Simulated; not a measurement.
**Band offsets of alloy layers against GaAs (zinc blende type)**

Offsets in eV, alloy less pure layer; each row's alloy is one fixed pattern in a 16-atom cell, repeated, and so ordered; GaAs0.25P0.75 has different patterns on the GaAs and GaP lattices, so rows 1 and 5 differ in ordering as well as strain, while the other compositions that stand on both lattices keep equivalent patterns; HSE06 edges stand on the PBE line-up. Materials are held in the type named, stable or not.

Values marked by level come from PBE (plane waves to 420 eV, PAW); HSE06 (plane waves to 420 eV, PAW). Geometries and values that name no level are of the first. Spin–orbit coupling is left out; PBE gaps are too small against experiment. HSE06 ran on meshes of its own (5×5×4, 2×2×3); its edges and gaps are taken over the mesh and over extra points off it, mostly where PBE has its edges.

| alloy | plane | in-plane lattice | ΔEv PBE | ΔEc PBE | ΔEv HSE06 | ΔEc HSE06 | slope in the alloy (MV/cm × e) |
|---|---|---|---|---|---|---|---|
| (1) GaAs0.25P0.75 | 001 | GaAs | -0.08 | +0.47 | -0.08 | +0.49 | – |
| (2) GaAs0.375P0.625 | 001 | GaAs | -0.06 | +0.39 | -0.06 | +0.40 | – |
| (3) GaAs0.5P0.5 | 001 | GaAs | -0.05 | +0.31 | -0.04 | +0.33 | – |
| (4) GaAs0.75P0.25 | 001 | GaAs | -0.02 | +0.16 | -0.01 | +0.18 | – |
| (5) GaAs0.25P0.75 | 001 | GaP | -0.36 | +0.51 | -0.38 | +0.38 | – |
| (6) GaAs0.5P0.5 | 001 | GaP | -0.25 | +0.34 | -0.26 | +0.30 | – |
| (7) GaAs0.75P0.25 | 001 | GaP | ___ | +0.17 | ___ | +0.18 | – |

Q: Complete the blanks.

A: 
- (7) GaAs0.75P0.25, ΔEv PBE: -0.12
- (7) GaAs0.75P0.25, ΔEv HSE06: -0.13
